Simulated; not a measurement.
Input and output of a self-consistent single point for a (001) slab of ZnS (cut from a parent of space group no. 186; 12 atoms in the cell).

Computed with LDA (PW92), PAW files made with PBE (plane waves).

```
ZnS
1.0
    3.89554     0.00000     0.00000
   -1.94777     3.37364     0.00000
    0.00000     0.00000    27.89890
Zn S
6 6
Direct
  0.33333   0.66667   0.62539
  0.66667   0.33333   0.29063
  0.66667   0.33333   0.51398
  0.33333   0.66667   0.17922
  0.00000   0.00000   0.40222
  0.00000   0.00000   0.73698
  0.33333   0.66667   0.70898
  0.66667   0.33333   0.37422
  0.66667   0.33333   0.59757
  0.33333   0.66667   0.26281
  0.00000   0.00000   0.48603
  0.00000   0.00000   0.82078
```

Reference input (self-consistent single point, DFT, LDA (PW92), plane waves, PAW files made with PBE): basis.ecutwfc = 30.9 Ry; kpoints.mp_grid.grid = 7 7 1; hamiltonian.xc = lda; hamiltonian.pseudopotentials = {kind: paw} (the program's default PAW files); scf.occupations.method = fermi_dirac; scf.occupations.width = 0.01 Ry; efield.axis = 3; efield.dipole_correction = true. This run's input differs from it in these lines:

Input:
```diff
@@ -19,3 +19,3 @@
 basis:
-  ecutwfc: 30.9 Ry
+  ecutwfc: 21.7 Ry
 kpoints:
```

Log, with long lists cut:

```
SCF iter   1: F=—  HF=-24701.673179 eV  |F-HF|=—  |Δ(HF+E_count)|=         —  Δρ=4.17e-2  dr2=7.78e1  ethr=3.10e-3  p=-0.001 e·Å  D=-3.61e-4 V/Å  ΔV_dip=0.01 eV  dr2_dipole=1.47e2  V_vac-E_F(+/−)=6.29/6.28 eV  ⟨swp⟩=11.9  Hψ=2963  notcnv=0  defer=4
all-band conjugate gradients solve this SCF's bands
efield: sawtooth ramp at fractional position 0.9500 (placed from the atoms, in the widest stretch of the axis that holds none …
   [... lines left out ...]
WARN: efield: at this solve's end the planar-averaged density reaches 1.00e-3 e/Å³ inside the ramp window [0.9142, 0.0858] (bound 1e-5 e/Å³), and -2.95e-5 e/Å³ …
SCF 1 converged in 13 iterations: F = -24697.847153 eV  dr2 = 2.55e-8
Free energy (F): -24697.847153 eV
Internal energy: -24697.612447 eV  (E = F + TS)
E sigma→0 (E₀):  -24697.729800 eV
Entropy (-TS):   -0.234706 eV (-19.559 meV/atom)
Fermi energy:    1.686788 eV
Dipole field:    D = -0.073215 V/Å  (p = -0.148352 e·Å, saw-weighted, corrected)
Work function:   Φ+ = withheld (plateau slope 2.6e-2 eV/Å)   Φ− = withheld (plateau slope 9.4e-2 eV/Å)
Levels:          The Fermi level and band energies are counted from a zero that moves with the ramp; work functions are not
Vacuum region:   at the solve's end the planar-averaged density reaches 1.00e-3 e/Å³ inside the ramp window [0.9142, 0.0858] (bound 1e-5 e/Å³), and -2.95e-5 …
--- Forces (eV/Å), atoms counted from 1 ---
   [... lines left out ...]
  atom   6  Zn    -0.00000000    -0.00000000     0.65235041
  atom   7  S      0.00000000     0.00000000    -0.22789144
  atom   8  S     -0.00000000    -0.00000000    -0.06234893
  atom   9  S      0.00000000     0.00000000    -0.08288265
  atom  10  S     -0.00000000    -0.00000000     0.49717110
  atom  11  S      0.00000000     0.00000000    -0.04655476
  atom  12  S      0.00000000     0.00000000    -0.88603007
```

The run converged in 13 iterations. Against the reference run the free energy rises by 76.8 meV/atom and the largest force goes from 0.921 to 0.886 eV/Å.

The starting cell comes from a database of computed structures (which also holds hypothetical and non-ambient phases and stackings), without a prior relaxation at this level. The slab is cut from that crystal, and its faces are unrelaxed. It is polar, with Zn on one face and S on the other, and is cut so that each outermost atom keeps only one of its four bonds, an unfavourable termination. Its lattice was rescaled in the plane by a random factor within 2.5 % of one. Spin polarisation is off, though cut faces can carry moments; the slab shows no gap. The cutoff lies below the one recommended for these files.
